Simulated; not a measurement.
A hypothetical phase is included: elements placed on a structure type, which no database files for this compound.

By PBEsol, the system below comes out a metal.

Number of open channels a spin (the run has no spin polarisation) at the Fermi level over the two-dimensional zone of Zn (Fd-3m, diamond, 2 atoms a cell, 23.1 Å³ an atom), current along the normal of (110), in fractions of the in-plane reciprocal vectors; no spin-orbit coupling.

All values below come from PBEsol (plane waves, PAW).

```
|955555552555555525555555|
|955555572255555227555555|
|955555772222222227755555|
|955557777222222277775555|
|055597777722222777779555|
|005755557777777775555750|
|002555559777777795555520|
|025559999777777799995552|
|002555559777777795555520|
|005755557777777775555750|
|055597777722222777779555|
|955557777222222277775555|
|955555772222222227755555|
|955555572255555227555555|
|955555552555555525555555|
|955559005555555550095555|
```
Scale: ten equal steps from 0 (start of '0') to 4 (end of '9'), in the order '0123456789'; x runs from -0.500 to 0.458, y from -0.500 (bottom) to 0.438 (top).

Problem. The cell's area is 22.96 Å². Estimate the mean number of channels and the conductance per area of one spin.

Solution. Mean 2.12 channels, 5 % of the zone closed; G/A = 3.874 × 10⁻⁵ S × 2.12 / 22.96 Å² = 0.36 × 10¹⁵ S/m².
